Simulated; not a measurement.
hypothetical litharge-type monolayer of SnSe (P4/nmm, not the orthorhombic GeS-type layer of known SnSe) under biaxial strain: electron conductivity mass by PBEsol, rigid bands (plane waves, PAW, scalar-relativistic). The unloaded cell, whose axes the loads refer to:

```
SnSe
1.0
    5.08264     0.00000     0.00000
    0.00000     5.08264     0.00000
    0.00000     0.00000    18.79633
Sn Se
2 2
Direct
  0.50000   0.00000   0.56505
  0.00000   0.50000   0.43495
  0.00000   0.00000   0.50000
  0.50000   0.50000   0.50000
```

```csv
biaxial strain (%),electron conductivity mass (mₑ)
-3,1.75
-2,?
-1,1.16
0,0.939
1,0.778
2,0.664
3,0.578
5,0.505
```

Problem. Fit a straight line to ln(electron conductivity mass) against the load over the rows given, and predict the row at -2 %.

Solution. The means are x̄ = 1.000 % and ȳ = -0.1781; Σ(x − x̄)(y − ȳ) = -6.711 and Σ(x − x̄)² = 42.00, so the slope is -16.0 % per % of strain, and the line passes within 13 % of each value given. At -2 % the line gives 1.35 mₑ; the calculation gives 1.46 mₑ, 7.4 % from it, so the trend bends or changes character over this range.

Masses are for dilute carriers at 300 K, harmonic means over directions unless an axis is named. Spin-orbit coupling is left out. The structure type is held at every load. Geometry: cell and atoms relaxed with PBEsol.
